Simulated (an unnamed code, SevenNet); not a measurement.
## Equilibrium lattice constant a of cubic perovskite RbCdF₃ at several levels of theory

No measured value is used here.

```json
[
 {"level (code)": "SevenNet-l3i5 (SevenNet)", "value (Å)": "4.502"},
 {"level (code)": "LDA (unnamed code)", "value (Å)": "4.328"},
 {"level (code)": "PBE (unnamed code)", "value (Å)": "4.494"},
 {"level (code)": "PBEsol (unnamed code)", "value (Å)": "___"},
 {"level (code)": "HSE06 (unnamed code)", "value (Å)": "4.445"}
]
```

Task: Fill in the missing entries.

Result: 
- PBEsol (unnamed code), value (Å): 4.411

SevenNet-l3i5, LDA, PBE, PBEsol, HSE06: the relaxation could not lower the start's symmetry, so the cell can be a saddle point above a distorted one. Cutoffs and k meshes differ between the levels. The unnamed code's density-functional and Hartree–Fock values are scalar-relativistic unless marked +SOC, with PAW data made under PBE.

Machine-learned potentials (SevenNet-l3i5) are trained on DFT data, which may include these solids.
